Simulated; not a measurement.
**A computed series for CaClF: pressure series**

The reference is CaClF (space group P4/nmm, No. 129).

Space group P4/nmm, origin choice 1 (No. 129); a = b = 3.8667 Å, c = 6.8743 Å, α = β = γ = 90.00°

| atom | site | symmetry | x | y | z |
|---|---|---|---|---|---|
| Ca | 2c | 4mm | 0.5000 | 0.0000 | 0.1932 |
| Cl | 2c | 4mm | 0.0000 | 0.5000 | 0.3534 |
| F | 2a | -4m2 | 0.0000 | 0.0000 | 0.0000 |

Cell and atoms are relaxed at each pressure.

All numbers come from r2SCAN, PAW, 500 eV (without spin-orbit coupling).

```tsv
pressure (GPa)	volume per atom (Å³/atom)
-1	17.503
0	17.130
0.3	17.040
0.7	16.919
1.5	16.707
3	?
5	15.935
7.5	15.496
10	15.114
```

Q: Fit the third-order Birch–Murnaghan form P(V) = (3B₀/2)[(V₀/V)^(7/3) − (V₀/V)^(5/3)]·[1 + (3/4)(B₀′ − 4)((V₀/V)^(2/3) − 1)] (squares taken in P) to the rows shown and predict the withheld row.

A: Least squares on the printed values gives V₀ = 17.141 Å³/atom, B₀ = 54.5 GPa, B₀′ = 6.1; this predicts 16.343 Å³/atom, and the run gives 16.346 Å³/atom, 0.003 higher.

Load acts through the strain it causes; cell and atoms are relaxed under it. Stability against distortions was not tested. No other phases were tried under pressure.
